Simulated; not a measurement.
Surface energy of the (111) surface of ScAl3 in its 1x1 cell (cut with top plane 3 Al + Sc, bottom plane 3 Al + Sc), outermost plane spacing 2.37 Å in the ideal cut, worked from total energies, which count from the potentials' own zero.

Method: PBE (plane waves to 420 eV, PAW).

Model: 28-atom slab, Al21Sc7, 14.2 Å thick at the start, 8x8x1 mesh, Fermi-Dirac 0.1 eV, dipole correction, all atoms relaxed; symmetry of the start imposed; no spin, no spin-orbit, no U.

```
quantity                                                value
---------------------------------------------  --------------
slab, Al21Sc7                                  -26246.4838 eV
bulk cell, Al3Sc, on the slab's in-plane mesh   -3750.1335 eV
area of one face                                    29.204 Å²
```

What surface energy follows, as the mean over the slab's two faces?

the slab holds N = 7 bulk cells, so E(slab) − N·E(bulk) = 4.451 eV. Divided by 2A = 58.41 Å² this is 76.2 meV/Å², and with 1 eV/Å² = 16.02 J/m², γ = 1.22 J/m².
